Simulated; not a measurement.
Base system: Ag in the fcc (Cu type) structure (space group Fm-3m, No. 225; a = 4.1483 Å; relaxed with 0.1 eV smearing). Axes: x, y, z lie along the cube axes.

(Cell as relaxed with PBE.)

Levels (PAW): PBE (420 eV, without spin-orbit coupling); r2SCAN (500 eV, scalar-relativistic without spin-orbit coupling).

Each level relaxes its own structure.

```
base                      PBE    r2SCAN
-------------------  --------  --------
volume per atom      17.85 Å³  17.28 Å³
lattice parameter a   4.148 Å   4.104 Å
band gap                 zero      zero
```

Modification: strain tensor (xx, yy, zz, yz, xz, xy) = (−2.46, +0.38, +0.91, +1.28, +0.31, −0.76) %, atoms relaxed at fixed cell.

```tsv
quantity	PBE	r2SCAN
shortest interatomic distance	2.881 Å	(withheld)
stress (xx, yy, zz, yz, xz, xy; compression positive)	(1.8, 1.1, 0.9, -0.9, -0.2, 0.7) GPa	(withheld)
energy relative to the base (free energy F)	+3.8 meV/atom	(withheld)
```

Problem. Given the PBE results, estimate those of r2SCAN.

Solution. 
- shortest interatomic distance, r2SCAN: 2.851 Å
- stress (xx, yy, zz, yz, xz, xy; compression positive), r2SCAN: (2.0, 1.3, 1.0, -1.0, -0.3, 0.8) GPa
- energy relative to the base (free energy F), r2SCAN: +4.0 meV/atom

PBE's shortest interatomic distance lies 0.0306 Å above r2SCAN's (1.1 %). Neither level is exact; r2SCAN is the comparison here, not a measurement.

Whether these cells are dynamically stable was not tested.
